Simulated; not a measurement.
The reference is Mg in the hcp (Mg type) structure (space group P6_3/mmc, No. 194).

```yaml
crystal:
  lattice:
    - [3.18645, 0.00000, 0.00000]
    - [-1.59323, 2.75955, 0.00000]
    - [0.00000, 0.00000, 5.22361]
  atoms:
    - { symbol: Mg, position: [0.33333, 0.66667, 0.75000] }
    - { symbol: Mg, position: [0.66667, 0.33333, 0.25000] }
```

Method: Kohn–Sham DFT with the PBE functional, run with PAW and 420 eV plane waves, no spin-orbit coupling.

Before the change:

| Item | Result |
|---|---|
| Volume per atom | 22.97 Å³ |

Now apply this change: cell and atoms relaxed at a pressure of 7.5 GPa.

Problem. Predict the new volume per atom.

Solution. The volume per atom shrinks by 3.27 Å³ to 19.70 Å³.

Load acts through the strain it causes; cell and atoms are relaxed under it. The k-mesh was 17 × 17 × 9 with 0.05 eV Fermi–Dirac smearing. The volume is robust to this choice, but the c/a ratio of Mg is soft and needs denser meshes: real Mg lies slightly below the ideal ratio, not above it as in the cell here. Stability against distortions was not tested. No other phases were tried under pressure.
